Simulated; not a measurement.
Input and output of a self-consistent single point for Rb2MnF4 (I4mm, 7 atoms in the cell) (unnamed code).

Computed with PBEsol+U, default PAW files made with PBE (plane waves; the unnamed code).

```yaml
crystal:
  lattice:
    - [-2.11983, 2.11983, 6.92037]
    - [2.11983, -2.11983, 6.92037]
    - [2.11983, 2.11983, -6.92037]
  atoms:
    - { symbol: Rb, position: [0.35730, 0.35730, 0.00000] }
    - { symbol: Rb, position: [0.64631, 0.64631, 0.00000] }
    - { symbol: Mn, position: [0.00000, 0.00000, 0.00000], spin: 4.0 }
    - { symbol: F, position: [0.15275, 0.15275, 0.00000] }
    - { symbol: F, position: [0.84725, 0.84725, 0.00000] }
    - { symbol: F, position: [0.50000, 0.00000, 0.50000] }
    - { symbol: F, position: [0.00000, 0.50000, 0.50000] }
```
(The spins are starting values, not results.)

Reference input (self-consistent single point, DFT, PBEsol+U, plane waves, default PAW files made with PBE): basis.ecutwfc = 30.9 Ry; kpoints.mp_grid.grid = 5 5 5; hamiltonian.xc = pbesol; hamiltonian.pseudopotentials = {kind: paw} (the program's default PAW files); hamiltonian.hubbard.sites = [{species: Mn, l: d, u_eff: 3.9}] eV; magnetization.spin_polarized = true; scf.occupations.method = fermi_dirac; scf.occupations.width = 0.0037 Ry. This run's input differs from it in these lines:

Unnamed-code input:
```diff
@@ -17,3 +17,3 @@
 kpoints:
-  mp_grid: { grid: [5, 5, 5] }
+  mp_grid: { grid: [4, 4, 4] }
 hamiltonian:
```

Output, abridged:

```
SCF iter   1: F=—  HF=-13530.060944 eV  |F-HF|=—  |Δ(HF+E_count)|=         —  Δρ=3.24e-1 (↑1.63e-1 ↓3.24e-1)  dr2=2.77e2  dr2_m=1.17e1  M=1.278 μB ∫|m|=1.282 μB  β_m=0.30  ethr=3.10e-3  ⟨swp⟩=9.5  Hψ=4821  notcnv=0  defer=1
all-band conjugate gradients solve this SCF's bands
preconditioner: auto → Kerker (q_TF=auto, 2.423 Å⁻¹)
spin=Collinear: Kerker preconditioning applied to the charge; magnetization (m = ρ↑ − ρ↓) channel mixes plain (no charge-response kernel on spin).
   [... lines left out ...]
iter 16 met the thresholds in force, and the SCF goes on: an eigenvalue changes by 0.09 meV, over its tolerance of 0.06 meV (output.eigenvalues, Limitations)
SCF iter  16: F=-13510.744455 eV  HF=-13510.744455 eV  |F-HF|=1.11e-8  |Δ(HF+E_count)|=   6.50e-9  Δρ=1.73e-6 (↑1.73e-6 ↓1.14e-6)  dr2=1.13e-8  dr2_m=4.77e-10  M=5.000 μB ∫|m|=5.005 μB  β_m=0.94  ethr=1.64e-10  ⟨swp⟩=4.0  Hψ=3246  notcnv=0
SCF iter  17: F=-13510.744455 eV  HF=-13510.744455 eV  |F-HF|=8.64e-10  |Δ(HF+E_count)|=   1.39e-8  Δρ=6.49e-7 (↑6.49e-7 ↓5.18e-7)  dr2=3.20e-9  dr2_m=2.16e-11  M=5.000 μB ∫|m|=5.005 μB  ethr=1.85e-11  ⟨swp⟩=1.3  Hψ=2671  notcnv=0
SCF 1 converged in 17 iterations: F = -13510.744455 eV  dr2 = 3.20e-9
an eigenvalue changed by more than its tolerance at an iteration that met the thresholds in force, so the SCF went on 1 time …
Magnetization: 5.0000 μB (33.0000 up, 28.0000 down)
Absolute magnetization: 5.0055 μB (∫|ρ↑−ρ↓|, with the PAW one-centre terms)
Spin contamination: 0.0045 ħ² per cell (⟨S²⟩ above its minimum at these occupations)
Per-site moments (μB) at R_I (Å): [(0.0010356273433915243, 1.1678561918281498), (0.0009808971617504718, 1.1472284600369995), (4.217887908939826, 0.8720968810124998), (0.027962564592192235, 0.8720968810124998), (0.028005868713071556, [...]
Free energy (F): -13510.744455 eV
Internal energy: -13510.744455 eV  (E = F + TS)
E sigma→0 (E₀):  -13510.744455 eV
Fermi energy:    6.804631 eV
   [... lines left out ...]
--- Stress (GPa, compression-positive) ---
        0.114589       0.000000      -0.000000
        0.000000       0.114589      -0.000000
       -0.000000       0.000000      -0.228179
  P = ⅓ Tr σ = 0.0003 GPa (0.003 kbar)
  The stress holds the Pulay correction. Without it, at fixed plane waves, as pw.x and ABINIT print it: P = -0.4067 GPa
Occupation matrices written to occupation_matrices
```

The run converged in 17 iterations. 

The starting cell comes from a database of computed structures (which also holds hypothetical and non-ambient phases and stackings), without a prior relaxation at this level. Its lattice was rescaled by up to half a per cent. One atom was moved a little off its site on purpose. With one magnetic atom in the cell only a parallel order is possible. With U or open f shells several self-consistent states can exist. The unnamed code's pressure includes its estimate of the finite-basis (Pulay) stress.

These are the values that this program gave, and no reference: magnets with a U can end in a higher state.
